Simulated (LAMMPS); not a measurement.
System: a melt made from Ni (fcc), 4000 atoms, at 1730 K and 0 GPa, brought to that temperature within a few picoseconds.

Level of theory: classical MD, pair style eam, the elements' _smf7.eam files (smf7) (LAMMPS).

The state found comes out as liquid and the density is 7.7023 ± 0.0008 g/cm³. The volume per atom is 12.654 ± 0.001 Å³ and the enthalpy per atom comes out as -3.7742 ± 0.0003 eV. The first peak of g(r) is 2.45 Å, height 2.9. The coordination number is 13.0 (counted to 3.42 Å) and the most common Ni-Ni-Ni angle is in the 3° bin centred on 55.5° (mean of all 96°). The self-diffusion coefficient of Ni (not corrected for cell size; error set to 5 % at least) is (3.0 ± 0.2) × 10^-5 cm²/s and the shear viscosity (Green-Kubo) comes out as 5.9 ± 0.9 mPa s. The mean frequency of the velocity spectrum comes out as 5.5 THz. The cost is very roughly 8 core-minutes.

Potential: the _smf7.eam files of the LAMMPS distribution; the Cu file's header cites Foiles, Phys Rev B 32, 7685 (1985).

Caution: this liquid lies under the melting point of about 1810 K that EAM-type smf7 gives, so it is undercooled.

States go by the mean squared displacement: a species diffuses where it passes 1.5 Å², still rises and gives D over 1e-6 cm²/s; a crystal has left its structure where atoms lie 0.35 Å off their sites on average or a cubic box changes its shape by 3 %.

Uncertainties are statistical and leave out the potential's own error.

```tsv
r (Å)	g(r)
1.900	0.000
1.940	0.001
1.980	0.006
2.020	0.025
2.060	0.087
2.100	0.212
2.140	0.437
2.180	0.776
2.220	1.19
2.260	1.67
2.300	2.10
2.340	2.49
2.380	2.75
2.420	2.86
2.460	2.90
2.500	2.78
2.540	2.66
2.580	2.45
2.620	2.25
2.660	2.05
2.700	1.84
2.740	1.63
2.780	1.45
2.820	1.28
2.860	1.17
2.900	1.04
2.940	0.939
2.980	0.865
3.020	0.791
3.060	0.756
3.100	0.687
3.140	0.629
3.180	0.596
3.220	0.580
3.260	0.569
3.300	0.543
3.340	0.526
3.380	0.532
3.420	0.516
3.460	0.518
3.500	0.525
3.540	0.529
3.580	0.547
3.620	0.553
3.660	0.581
3.700	0.628
3.740	0.632
3.780	0.681
3.820	0.721
3.860	0.755
3.900	0.799
3.940	0.833
3.980	0.889
4.020	0.937
4.060	0.984
4.100	1.02
4.140	1.06
4.180	1.12
4.220	1.15
4.260	1.18
4.300	1.22
4.340	1.23
4.380	1.25
4.420	1.27
4.460	1.29
4.500	1.29
4.540	1.29
4.580	1.31
4.620	1.29
4.660	1.29
4.700	1.27
4.740	1.27
4.780	1.26
4.820	1.24
4.860	1.20
4.900	1.19
4.940	1.16
4.980	1.14
5.020	1.09
5.060	1.07
5.100	1.03
5.140	0.999
5.180	0.960
5.220	0.937
5.260	0.912
5.300	0.879
5.340	0.861
5.380	0.837
5.420	0.836
5.460	0.809
5.500	0.795
5.540	0.795
5.580	0.794
5.620	0.787
5.660	0.791
5.700	0.801
5.740	0.806
5.780	0.813
5.820	0.831
5.860	0.846
5.900	0.869
5.940	0.885
```
